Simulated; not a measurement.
# Response to strain in Cs2SnI6

The parent structure is Cs2SnI6 (space group Fm-3m, No. 225; a = 12.0331 Å). Axes: x, y, z lie along the cube axes.

Strains are applied to the cell and any free atomic positions relax; under biaxial strain the out-of-plane vector relaxes too; under stress the whole cell relaxes.

The values are results of DFT with PBE, PAW potentials and a 420 eV plane-wave cutoff, no SOC, not measurements.

Notes on the quantities. energy relative to the base: free energy F.

```tsv
variant	energy relative to the base	gap character	band gap
base	0 meV/atom	direct at Γ	0.25 eV
biaxial strain −1.64 %, plane normal [001], relaxed out of plane	+0.9 meV/atom	direct at Γ	0.13 eV
isotropic strain +0.56 %	+0.2 meV/atom	direct at Γ	0.30 eV
uniaxial strain ε_xx = +1.15 %	+0.2 meV/atom	direct at Γ	0.26 eV
uniaxial strain ε_xx = +2.98 %	+1.2 meV/atom	direct at Γ	0.27 eV
uniaxial strain ε_zz = +5.67 %	+4.1 meV/atom	direct at Γ	0.29 eV
uniaxial stress, 0.5 GPa tension along x	+5.9 meV/atom	direct at Γ	0.14 eV
uniaxial stress, 8 GPa compression along z	+171 meV/atom	indirect, M–Γ (80 % along) → M	0.28 eV
```

Spin-orbit coupling, missing from the scalar runs, can matter with I. Stability under load was not tested beyond the relaxation. Under uniaxial stress, 8 GPa compression along z atoms moved by over 0.3 Å (layers or molecules slid or turned), so the response is not a plain elastic one. Under uniaxial stress, 8 GPa compression along z the cell changed shape so far that it is another structure. A zero or small gap of Cs2SnI6 can be the functional's error rather than a property of the material. k-point labels follow each cell's own Brillouin zone.
